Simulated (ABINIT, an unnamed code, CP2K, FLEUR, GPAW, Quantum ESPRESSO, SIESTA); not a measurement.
## Mg (P-1, 2 atoms in the cell) computed with different codes at matched settings

Self-consistent single point, at a second geometry (atoms moved at random). First geometry:

```yaml
crystal:
  lattice:
    - [3.21167, 0.00000, 0.00000]
    - [-1.60583, 2.78139, 0.00000]
    - [0.00000, 0.00000, 5.20547]
  atoms:
    - { symbol: Mg, position: [0.33333, 0.66667, 0.25000] }
    - { symbol: Mg, position: [0.66667, 0.33333, 0.75000] }
```

Second geometry:
```xyz
2
Lattice="3.2117 0.0000 0.0000 -1.6058 2.7814 0.0000 0.0000 0.0000 5.2055" Properties=species:S:1:pos:R:3 pbc="T T T"
Mg     0.0010     1.8353     1.3078
Mg     1.6048     0.9461     3.8976
```

Shared settings, as the unnamed code writes them: kpoints.mp_grid.grid = 12 12 7; scf.occupations.method = gaussian; scf.occupations.width = 0.1 eV. Potentials and cutoffs stand in the table.

```csv
code,model,ΔF from the first geometry (meV/atom),pressure (GPa),largest force (eV/Å),cutoff
GPAW,"PBE, GPAW PAW datasets PBE (gpaw-data 1.0.1)",0.3,-0.57,0.041,850 eV
unnamed code,"PBE, PAW files",0.3,-0.51,0.041,default
Quantum ESPRESSO,"PBE, SSSP 1.1.2 efficiency (PBE) pseudopotentials",0.3,-0.62,0.041,35 Ry
CP2K,"PBE, GPW, DZVP-MOLOPT-SR-GTH basis, GTH-PBE potentials (GTH_POTENTIALS)",-7.4,0.72,0.903,grid 1000 Ry
FLEUR,"PBE, all-electron FLAPW (FLEUR), scalar-relativistic valence",–,–,0.042,Kmax 3.8 1/bohr
ABINIT,"PBE, norm-conserving pseudopotentials (PseudoDojo nc-sr-05 PBE standard)",0.5,-0.50,0.050,42 Ha
SIESTA,"GGA PBE, numerical atomic orbitals TZP, PseudoDojo PBE standard norm-conserving potentials (rewritten from UPF to PSML)",0.3,1.44,0.057,grid 350 Ry
```

A dash marks a value that a program does not give, or that is left out as unsure.

The spread over the programs that give each value: ΔF from the first geometry within 7.9 meV/atom; pressure within 2.06 GPa; largest force within 0.862 eV/Å.

CP2K and SIESTA use small atom-centred bases, whose incompleteness enters pressures, forces and empty levels differently from a plane-wave cutoff. FLEUR treats all electrons, but the usual bases taken here (sphere radii, linearisation, local orbitals, empty states) were not tested for convergence, so the values are no reference for the others. The unnamed code's pressure is given at a fixed set of plane waves, as the other plane-wave codes print theirs. In the pressure, CP2K (by 1.26) and SIESTA (by 1.98) lie more than 1 GPa from the median of the plane-wave programs. In the force vectors, CP2K (by 0.900) lies more than 0.08 eV/Å from the median of the plane-wave programs.

The starting cell comes from a database of computed structures (which also holds hypothetical and non-ambient phases and stackings), without a prior relaxation at this level. Its lattice was rescaled by a random factor within 2.5 % of one. For this run, on top of that: atoms moved at random.

Left out of this page: Elk (not drawn, or without a comparable value).

Keys are those of the unnamed code.
